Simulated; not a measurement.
Start from Bi$_{2}$Te$_{3}$ in the Bi2Te3 type structure (space group R-3m, No. 166; a = 4.395 Å, c = 31.384 Å (hexagonal axes)).

The values are results of r2SCAN+rVV10/PAW, without spin-orbit coupling, not measurements.

Before the change:

```
Item                                          Value
----------------------------  ---------------------
Valence-band top at Γ         0.00, -0.85, -0.85 eV
In-plane lattice parameter a                4.395 Å
```

Perturbation: a free-standing slab of 4 layers (20 atoms, 5 a layer) is cut normal to the stacking axis, with 15 Å of vacuum and the in-plane cell relaxed.

**Question.** What does the calculation give for the valence-band top at Γ and in-plane lattice parameter a after the change?

**Answer.** The valence-band top at Γ (three highest levels, from the VBM) goes from 0.00, -0.85, -0.85 eV to 0.00, -0.10, -0.20 eV; the in-plane lattice parameter a falls by 0.006 Å (4.395 Å → 4.389 Å).

With Bi and Te present, leaving out spin-orbit coupling can change the band edges. The slab's closely spaced levels are subbands from its four coupled layers, where the bulk has one continuous band along the stacking axis. They don't mean that the splitting between the bulk's different bands at Γ has shrunk. Stability against distortions was not tested.
